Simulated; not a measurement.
Start of a relaxation of fluorite-type CoSi2 (0 0 1) on Si0.875Ge0.125, ordered (0 0 1), C on 1 of 2 substrate sites at each interface (film strained to the substrate, started from cuts of the bulks and a machine-learned relaxation), prepared with a machine-learned potential:

```yaml
crystal:
  lattice:
    - [5.50034, 0.00000, 0.05904]
    - [0.00000, 5.50034, 0.15318]
    - [0.34829, 2.65629, 24.73578]
  atoms:
    - { symbol: Ge, position: [0.05977, 0.90655, 0.17273] }
    - { symbol: Si, position: [0.56888, 0.39571, 0.17336] }
    - { symbol: C, position: [0.33370, 0.75004, 0.01584] }
    - { symbol: Si, position: [0.83306, 0.24673, 0.02393] }
    - { symbol: Si, position: [0.53073, 0.92049, 0.06414] }
    - { symbol: Si, position: [0.12748, 0.51780, 0.06413] }
    - { symbol: Si, position: [0.81936, 0.68218, 0.11558] }
    - { symbol: Si, position: [0.32574, 0.18958, 0.11544] }
    - { symbol: Ge, position: [0.03698, 0.75727, 0.39785] }
    - { symbol: Si, position: [0.53050, 0.25083, 0.39640] }
    - { symbol: Si, position: [0.30970, 0.61132, 0.22912] }
    - { symbol: Si, position: [0.80342, 0.11614, 0.23068] }
    - { symbol: Si, position: [0.54932, 0.82658, 0.28508] }
    - { symbol: Si, position: [0.05022, 0.32996, 0.28509] }
    - { symbol: Si, position: [0.78944, 0.53963, 0.34078] }
    - { symbol: Si, position: [0.29209, 0.04305, 0.33974] }
    - { symbol: Si, position: [0.28017, 0.45565, 0.45415] }
    - { symbol: Si, position: [0.76427, 0.97133, 0.45415] }
    - { symbol: Si, position: [0.54951, 0.64811, 0.50720] }
    - { symbol: Si, position: [0.98530, 0.21239, 0.50723] }
    - { symbol: C, position: [0.78425, 0.42915, 0.54408] }
    - { symbol: Si, position: [0.21582, 0.85639, 0.55219] }
    - { symbol: Co, position: [0.61886, 0.14727, 0.76960] }
    - { symbol: Co, position: [0.12432, 0.65289, 0.76850] }
    - { symbol: Co, position: [0.12617, 0.23220, 0.66140] }
    - { symbol: Co, position: [0.64822, 0.70705, 0.66163] }
    - { symbol: Co, position: [0.58287, 0.01692, 0.97804] }
    - { symbol: Co, position: [0.09683, 0.53119, 0.97768] }
    - { symbol: Co, position: [0.11265, 0.08254, 0.87443] }
    - { symbol: Co, position: [0.60970, 0.58724, 0.87429] }
    - { symbol: Si, position: [0.88053, 0.43479, 0.71817] }
    - { symbol: Si, position: [0.37817, 0.93294, 0.71723] }
    - { symbol: Si, position: [0.38278, 0.44044, 0.71847] }
    - { symbol: Si, position: [0.88645, 0.93717, 0.71836] }
    - { symbol: Si, position: [0.41333, 0.47754, 0.61582] }
    - { symbol: Si, position: [0.87326, 0.01571, 0.61658] }
    - { symbol: Si, position: [0.93285, 0.54550, 0.60383] }
    - { symbol: Si, position: [0.43282, 0.03715, 0.61673] }
    - { symbol: Si, position: [0.85120, 0.29806, 0.92721] }
    - { symbol: Si, position: [0.35121, 0.79676, 0.93119] }
    - { symbol: Si, position: [0.34792, 0.30507, 0.92955] }
    - { symbol: Si, position: [0.84624, 0.80412, 0.92941] }
    - { symbol: Si, position: [0.36513, 0.36699, 0.82406] }
    - { symbol: Si, position: [0.86582, 0.86584, 0.82405] }
    - { symbol: Si, position: [0.86619, 0.36924, 0.82174] }
    - { symbol: Si, position: [0.36677, 0.86877, 0.82238] }
```

Method: PBE (plane waves to 420 eV, PAW). Spin–orbit coupling is left out; the runs are not spin-polarised. Its k-point mesh 5×5×1, Fermi–Dirac width 0.05 eV.

Held fixed: cell quantities a, b, gamma; free forces relaxed under 0.04 eV/Å.

Problem. What does it relax into, and how much energy is released?

Solution. The energy falls by 0.599 eV, and the end has space group P1.

```yaml
crystal:
  lattice:
    - [5.50007, -0.00063, 0.08013]
    - [-0.00027, 5.49971, 0.17425]
    - [0.44024, 2.74398, 24.97765]
  atoms:
    - { symbol: Ge, position: [0.05375, 0.90387, 0.17663] }
    - { symbol: Si, position: [0.57225, 0.38247, 0.17640] }
    - { symbol: C, position: [0.33615, 0.74873, 0.01222] }
    - { symbol: Si, position: [0.83611, 0.24019, 0.02286] }
    - { symbol: Si, position: [0.52476, 0.90704, 0.06661] }
    - { symbol: Si, position: [0.13609, 0.51955, 0.06654] }
    - { symbol: Si, position: [0.81916, 0.67418, 0.12000] }
    - { symbol: Si, position: [0.32660, 0.18209, 0.11957] }
    - { symbol: Ge, position: [0.03537, 0.75600, 0.40069] }
    - { symbol: Si, position: [0.52818, 0.24568, 0.39482] }
    - { symbol: Si, position: [0.30947, 0.60423, 0.23001] }
    - { symbol: Si, position: [0.79983, 0.10954, 0.23517] }
    - { symbol: Si, position: [0.54561, 0.81526, 0.28713] }
    - { symbol: Si, position: [0.04875, 0.32748, 0.28705] }
    - { symbol: Si, position: [0.79060, 0.53663, 0.34321] }
    - { symbol: Si, position: [0.28868, 0.03677, 0.34019] }
    - { symbol: Si, position: [0.28626, 0.45033, 0.45326] }
    - { symbol: Si, position: [0.75738, 0.97617, 0.45423] }
    - { symbol: Si, position: [0.55296, 0.63831, 0.50849] }
    - { symbol: Si, position: [0.97782, 0.21770, 0.50780] }
    - { symbol: C, position: [0.82788, 0.47466, 0.53856] }
    - { symbol: Si, position: [0.21127, 0.85702, 0.55140] }
    - { symbol: Co, position: [0.62168, 0.15407, 0.76861] }
    - { symbol: Co, position: [0.12311, 0.65549, 0.76903] }
    - { symbol: Co, position: [0.13149, 0.23447, 0.66149] }
    - { symbol: Co, position: [0.64781, 0.71661, 0.66158] }
    - { symbol: Co, position: [0.57892, 0.00646, 0.97922] }
    - { symbol: Co, position: [0.10329, 0.53131, 0.97924] }
    - { symbol: Co, position: [0.10641, 0.08661, 0.87390] }
    - { symbol: Co, position: [0.60637, 0.58671, 0.87390] }
    - { symbol: Si, position: [0.87901, 0.43720, 0.71718] }
    - { symbol: Si, position: [0.37849, 0.93739, 0.71601] }
    - { symbol: Si, position: [0.37976, 0.44078, 0.71728] }
    - { symbol: Si, position: [0.88296, 0.93771, 0.71724] }
    - { symbol: Si, position: [0.40675, 0.49745, 0.61381] }
    - { symbol: Si, position: [0.88605, 0.01753, 0.61407] }
    - { symbol: Si, position: [0.91946, 0.53290, 0.60682] }
    - { symbol: Si, position: [0.43017, 0.03938, 0.61398] }
    - { symbol: Si, position: [0.84903, 0.30358, 0.92588] }
    - { symbol: Si, position: [0.34874, 0.80326, 0.92612] }
    - { symbol: Si, position: [0.34884, 0.30241, 0.92713] }
    - { symbol: Si, position: [0.84863, 0.80231, 0.92710] }
    - { symbol: Si, position: [0.36430, 0.37010, 0.82210] }
    - { symbol: Si, position: [0.86408, 0.87021, 0.82210] }
    - { symbol: Si, position: [0.86477, 0.37125, 0.82115] }
    - { symbol: Si, position: [0.36496, 0.87119, 0.82145] }
```
